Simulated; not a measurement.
Partial pair distribution functions of a relaxed model of amorphous Al32O48, broadened by 0.06 Å; density 3.16 g/cm³. These are PBE, scalar-relativistic without spin-orbit coupling (plane waves to 420 eV, PAW) values and carry that method's errors.

A CHGNet melt-quench gave the starting glass, which DFT then relaxed. O atoms were pushed apart under 1.9 Å during the dynamics, to hinder bonds among them. The hot cell started wider than the set density and was brought back towards it in steps. It is the lowest in DFT energy of 8 quenches. It is a model cell: composition and starting density were chosen by hand, and all elements were melted together. No dispersion term was used. A short ab initio anneal came between quench and relaxation. Its density started from a set value of 3.16 and ended at 3.16 g/cm³. Cooling (nominally 280 K/ps over its main leg) ran many orders faster than in experiment, which tends to leave more defects and strain. Values belong to this one cell and scatter from quench to quench. The volume was held where the preparation left it and the shape relaxed, at a PBE pressure of 1.9 GPa. Stress components on the final sampling reach 2.0 GPa.

```tsv
r (Å)	g Al-O	g Al-Al	g O-O
1.55	0.02	0.00	0.00
1.65	0.95	0.00	0.00
1.75	6.38	0.00	0.00
1.85	7.68	0.00	0.00
1.95	2.89	0.00	0.00
2.05	0.96	0.00	0.00
2.15	0.39	0.00	0.00
2.25	0.16	0.00	0.02
2.35	0.08	0.00	0.24
2.45	0.07	0.00	1.29
2.55	0.06	0.19	1.92
2.65	0.06	1.20	2.13
2.75	0.19	1.26	2.96
2.85	0.31	1.45	2.70
2.95	0.44	2.07	2.26
3.05	0.41	2.57	1.79
3.15	0.37	2.95	1.50
3.25	0.78	2.62	0.89
3.35	1.06	1.70	0.71
3.45	1.29	1.06	0.67
3.55	1.28	0.76	0.63
3.65	1.17	0.51	0.73
3.75	1.24	0.83	0.49
3.85	1.42	0.65	0.53
3.95	1.34	0.57	0.69
4.05	1.47	0.73	0.57
4.15	1.47	0.67	0.45
4.25	1.43	0.46	0.52
4.35	1.41	0.68	0.55
4.45	1.34	0.80	0.74
4.55	1.14	0.80	0.92
4.65	0.94	0.89	0.99
```

Within 2.36 Å each Al has 4.69 O neighbours on average.
